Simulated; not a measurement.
A 64-atom cell of Zr on the Ta site in rock-salt TaN, charge 0, off equilibrium (a step of a relaxation). Calculation: PBE, PAW (plane waves to 420 eV). 4×4×4 shifted k-points, no spin polarisation. The relaxation began from host sites. No random moves were made, so the site's symmetry is held.

```
64
Lattice="8.834 0.000 0.000 0.000 8.834 0.000 0.000 0.000 8.834" Properties=species:S:1:pos:R:3 pbc="T T T"
Zr     0.000     0.000     0.000
Ta     0.000     2.209     2.209
Ta     2.209     0.000     2.209
Ta     2.209     2.209     0.000
N      0.000     0.000     2.209
N      0.000     2.209     0.000
N      2.209     0.000     0.000
N      2.209     2.209     2.209
Ta     0.000     0.000     4.417
Ta     0.000     2.209     6.626
Ta     2.209     0.000     6.626
Ta     2.209     2.209     4.417
N      0.000     0.000     6.626
N      0.000     2.209     4.417
N      2.209     0.000     4.417
N      2.209     2.209     6.626
Ta     0.000     4.417     0.000
Ta     0.000     6.626     2.209
Ta     2.209     4.417     2.209
Ta     2.209     6.626     0.000
N      0.000     4.417     2.209
N      0.000     6.626     0.000
N      2.209     4.417     0.000
N      2.209     6.626     2.209
Ta     0.000     4.417     4.417
Ta     0.000     6.626     6.626
Ta     2.209     4.417     6.626
Ta     2.209     6.626     4.417
N      0.000     4.417     6.626
N      0.000     6.626     4.417
N      2.209     4.417     4.417
N      2.209     6.626     6.626
Ta     4.417     0.000     0.000
Ta     4.417     2.209     2.209
Ta     6.626     0.000     2.209
Ta     6.626     2.209     0.000
N      4.417     0.000     2.209
N      4.417     2.209     0.000
N      6.626     0.000     0.000
N      6.626     2.209     2.209
Ta     4.417     0.000     4.417
Ta     4.417     2.209     6.626
Ta     6.626     0.000     6.626
Ta     6.626     2.209     4.417
N      4.417     0.000     6.626
N      4.417     2.209     4.417
N      6.626     0.000     4.417
N      6.626     2.209     6.626
Ta     4.417     4.417     0.000
Ta     4.417     6.626     2.209
Ta     6.626     4.417     2.209
Ta     6.626     6.626     0.000
N      4.417     4.417     2.209
N      4.417     6.626     0.000
N      6.626     4.417     0.000
N      6.626     6.626     2.209
Ta     4.417     4.417     4.417
Ta     4.417     6.626     6.626
Ta     6.626     4.417     6.626
Ta     6.626     6.626     4.417
N      4.417     4.417     6.626
N      4.417     6.626     4.417
N      6.626     4.417     4.417
N      6.626     6.626     6.626
```

### Question
Which atoms (counted from 1) feel the largest forces, and how much energy is released by the end of this relaxation?

### Answer

| atom | Fx | Fy | Fz | size (eV/Å) |
|---|---|---|---|---|
| N6 | 0.00 | 0.57 | 0.00 | 0.57 |
| N7 | 0.57 | 0.00 | 0.00 | 0.57 |
| N5 | 0.00 | 0.00 | 0.57 | 0.57 |
| N13 | 0.00 | 0.00 | -0.57 | 0.57 |
| N22 | 0.00 | -0.57 | 0.00 | 0.57 |
| N39 | -0.57 | 0.00 | 0.00 | 0.57 |
Relaxation lowers the energy by 0.061 eV.
